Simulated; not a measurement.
**Ge on the C site in diamond**

All values below come from PBE, PAW (plane waves to 420 eV). The supercell holds 64 host sites (2×2×2 repeats of the unit cell), with a 2×2×2 shifted k-point sampling for the final energies. Site at the start: the C site. Energies of charged states are corrected for periodic images (point charge plus alignment at distant sites). Dielectric constants: PBE linear response of the host. Host gap at this level: 4.13 eV. Finite-size and sampling errors can reach tenths of an eV here. Levels are measured in PBE's own, too narrow, gap. Spin–orbit coupling is left out. Each state is the lowest found from its start.

Formation energies E_f are given with the Fermi level at the valence-band maximum. Chemical conditions: host crystal and elements as references (Δμ(C) = 0.14 eV, Δμ(Ge) = 0.00 eV; Ge taken from its element, since no compound that bounds it was computed at this level; only phases computed here count, gases as isolated molecules at 0 K). Reference phases: C: graphite, Ge: germanium.

```
charge         moment (μB)  point group  largest move off a lattice site (Å)  image correction with alignment (eV)  E_f, host crystal and elements as references (eV)
------  ------------------  -----------  -----------------------------------  ------------------------------------  -------------------------------------------------
+1*             fractional            –                                 0.24                                     –                                                  –
0       not spin-polarised           Td                                 0.23                                  0.00                                               7.07
−1*                    1.0            –                                 0.23                                     –                                                  –
```

* At this level the carrier isn't localised at the defect: at charge +1 holes occupy the valence band; at charge −1 electrons occupy the conduction band. Such a state is shallow or no state of the defect, and this cell gives it no level.

Point groups are those of the whole cell at tolerances of 0.03 and 0.1 Å ("near" where only the looser one holds); none is given for unsettled states.

Starting moments that weren't kept: charge +1 began with 1 μB and ended with 0.5.

Flagged in the runs: a doubtful potential alignment.

All states together cost around 15 core-minutes (rough).
